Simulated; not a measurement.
## Response to strain in KMgF3

Take KMgF$_{3}$ in the cubic perovskite structure (space group Pm-3m, No. 221; a = 3.991 Å) as the base. Axes: x, y, z lie along the cube axes.

Strains are applied to the cell and any free atomic positions relax; under biaxial strain the out-of-plane vector relaxes too.

Computed with PBEsol (plane waves to 420 eV, PAW, no spin-orbit coupling).

```json
[
 {"change": "base", "shortest interatomic distance": "1.996 Å", "ratio −ε⊥/ε∥": "–"},
 {"change": "biaxial strain −3.00 %, plane normal [001], relaxed out of plane", "shortest interatomic distance": "1.936 Å", "ratio −ε⊥/ε∥": "0.63"},
 {"change": "biaxial strain −2.40 %, plane normal [001], relaxed out of plane", "shortest interatomic distance": "1.948 Å", "ratio −ε⊥/ε∥": "0.62"},
 {"change": "biaxial strain −1.80 %, plane normal [001], relaxed out of plane", "shortest interatomic distance": "1.960 Å", "ratio −ε⊥/ε∥": "0.61"},
 {"change": "biaxial strain −1.20 %, plane normal [001], relaxed out of plane", "shortest interatomic distance": "1.972 Å", "ratio −ε⊥/ε∥": "0.60"},
 {"change": "biaxial strain −0.60 %, plane normal [001], relaxed out of plane", "shortest interatomic distance": "1.984 Å", "ratio −ε⊥/ε∥": "–"}
]
```

Stability against distortions was not tested.

The program is a quantum-chemistry and plane-wave code.
